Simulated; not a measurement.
S on the (111) surface of silicon (2x1 π-bonded chains, buckling started the other way; a constructed slab, bottom: 2 H on 2 bottom sites), one in a cell of 52 Å², started at the site 'hollow Si over Si at depth 4.2 Å'

Method: PBE (plane waves to 420 eV, PAW).

Slab: 37 atoms, 12.2 Å thick at the start with caps and adatoms under the adsorbate (thin: gaps and levels are the slab's own); k 3x3x1, smearing 0.01 eV, dipole-corrected; 20 atoms held, the rest relaxed; start symmetry kept, larger cells not searched; spin-polarised, no spin-orbit, no U, no dispersion correction. The starting moment vanished. At the end it is bonded to 3 Si. In PBE it is, or lies within 0.03 eV of, the lowest of the starts that converged.

```
Property                                                                                                                                                               Result
--------------------------------------------------------------------------------------  -------------------------------------------------------------------------------------
energy of the end state, in which the adsorbate rearranged the host, against ⅛ S8(g)                                                                                 -1.28 eV
change of the step from the bottom to the top vacuum level, against the clean slab                                                                                    0.24 eV
energy released by relaxation                                                                                                                                         0.93 eV
height of the binding atom over the mean of the host atoms within 0.3 Å of the top one                                                                                0.697 Å
magnetic moment of the cell                                                                                                                                           0.00 μB
largest move of a host atom                                                                                                                                            0.92 Å
caution                                                                                      the clean host was not checked against rearrangement in a larger or rattled cell
caution                                                                                 the host itself rearranges in this cell, so the energy holds part of a reconstruction
cost                                                                                                                                   about 40 core-minutes (a rough figure)
```

A negative adsorption energy means that the adsorbate is more stable on the surface than in its reference.
